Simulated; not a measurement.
Functionals compared on the (101) surface of beta Mo2N in its 1x1 cell (cut with top plane Mo, bottom plane Mo), outermost plane spacing 0.86 Å in the ideal cut (one of several cuts of this face), with 2 Mo a cell over the bulk's ratio, in the program (plane waves, PAW). The structure was relaxed with PBE; the other rows are single points on it. Cutoff 420 eV (500 eV for r2SCAN).

Set-up: 20 atoms, Mo14N6, 12.1 Å thick at the start; mesh 10x8x1; 0.1 eV smearing; dipole correction on; all atoms relaxed; held to the part of the start's symmetry that mesh and held atoms allow; no spin, no spin-orbit, no U. These notes are the PBE run's.

```json
[
 {"functional": "PBE", "work function of the top face (eV)": "3.54", "rough cost of the single point": "–"},
 {"functional": "LDA", "work function of the top face (eV)": "…", "rough cost of the single point": "roughly 5 core-minutes"},
 {"functional": "PBEsol", "work function of the top face (eV)": "3.62", "rough cost of the single point": "roughly 5 core-minutes"},
 {"functional": "RPBE", "work function of the top face (eV)": "3.38", "rough cost of the single point": "very roughly 5 core-minutes"},
 {"functional": "r2SCAN", "work function of the top face (eV)": "3.52", "rough cost of the single point": "around 8 core-minutes (rough)"}
]
```

Problem. What belongs in the gaps?

Solution. 
- LDA, work function of the top face (eV): 3.84

The program is a quantum-chemistry and plane-wave code.
